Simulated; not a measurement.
SiC: response to strain

The reference is SiC in the zinc blende structure (space group F-43m, No. 216; a = 4.380 Å). Axes: x, y, z lie along the cube axes.

Strains are applied to the cell and any free atomic positions relax.

Method: PBE (plane waves to 420 eV, PAW, no spin-orbit coupling).

Candidates:
(a) tensor shear ε_xy = +2.00 %
(b) tensor shear ε_xy = +1.43 %
(c) tensor shear ε_xy = +0.57 %
(d) tensor shear ε_xy = +0.29 %

Base values:

| Quantity | Result |
|---|---|
| Band gap | 1.37 eV |

Question: Order them by band gap, lowest first.

Answer: (a) tensor shear ε_xy = +2.00 % (1.10 eV), (b) tensor shear ε_xy = +1.43 % (1.19 eV), (c) tensor shear ε_xy = +0.57 % (1.31 eV), (d) tensor shear ε_xy = +0.29 % (1.34 eV)

Whether these cells are dynamically stable was not tested.

The program is a first-principles code.
